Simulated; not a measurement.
Start from SrO in the rock salt structure (space group Fm-3m, No. 225; a = 5.1949 Å). Axes: x, y, z lie along the cube axes.

Calculations: DFT with PBE, PAW potentials and a 420 eV plane-wave cutoff, spin-orbit coupling left out.

Before the change:

```
Quantity                            Result
---------------------  -------------------
Band gap                           3.33 eV
Valence-band top at Γ  0.00, 0.00, 0.00 eV
```

Modification: biaxial strain +1.50 %, plane normal [001], relaxed out of plane (Cartesian); in-plane vectors clamped, the third vector and the atoms free.

Q: Predict the new hole mass.

A: The hole mass is 0.27 mₑ out of plane, 1.9 mₑ in plane (at Γ).

Q: What happens to the ratio −ε⊥/ε∥?

A: The ratio −ε⊥/ε∥ comes out as 0.56.

Q: How does this affect the band gap?

A: The band gap falls by 0.10 eV to 3.23 eV.

Q: Estimate the effect on the valence-band top at Γ.

A: The valence-band top at Γ (three highest levels, from the VBM) becomes 0.00, -0.07, -0.07 eV (base: 0.00, 0.00, 0.00 eV).

Masses are band curvatures over ±0.01 Å⁻¹ around the edge. No phonon test of stability was made.
